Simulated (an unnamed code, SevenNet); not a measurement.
For L1₀ (CuAu-type) CuAu, the machine-learned potential SevenNet-0 (trained on PBE and PBE+U data) gives:

```
Quantity                                 Value
------------------------------  --------------
equilibrium lattice constant a         2.868 Å
lattice parameter c                    3.651 Å
elastic constant C44                  37.1 GPa
polycrystal shear modulus             24.5 GPa
enthalpy of formation           -0.045 eV/atom
```

Problem. What does HSE06 (unnamed code, plane waves, PAW) give for the same quantities?

Solution. 
- lattice constant a: 2.896 Å (rises by 1.0 %)
- lattice parameter c: 3.533 Å (drops by 3.2 %)
- elastic constant C44: 77.1 GPa (rises by 110 %)
- Voigt–Reuss–Hill shear modulus: 44.5 GPa (grows by 82 %)
- formation enthalpy: -0.094 eV/atom (moves by -0.049 eV/atom)

For comparison: lattice constant a 2.8 Å (measured, temperature not stated, not corrected to a static lattice; as tabulated in Nepal et al. (2019), arXiv:1905.09348); lattice parameter c 3.67 Å (measured, temperature not stated, no zero-point or thermal correction; as tabulated in Mehl et al. (2016), arXiv:1607.02532); formation enthalpy -0.093 eV/atom (measured, 320 K, no zero-point or thermal correction; as tabulated in Nepal et al. (2019), arXiv:1905.09348).

Changes are worked out from the printed values.

Unless a cell is named, each level is at its own relaxed cell (SevenNet-0 15.01, HSE06 14.81 Å³/atom). The HSE06 lattice parameters and formation enthalpy are for a cell relaxed on a 10×10×8 k-mesh. The HSE06 elastic constants are from a 12×12×10 mesh, at a cell with a = 2.878 Å and c = 3.573 Å. Much of the rise in a, and part of the drop in c, thus hangs on the k-mesh.

Levels without +SOC leave out spin–orbit coupling, which shifts energies and cells of such heavy elements.

Caveats: exact exchange on metals is sensitive to the k mesh and can open a false gap (HSE06); hybrids on metals are sensitive to the k mesh (HSE06); the run warned that the count of filled bands differs between k points (HSE06). The unnamed code's density-functional and Hartree–Fock values are scalar-relativistic unless marked +SOC, with PAW data made under PBE.
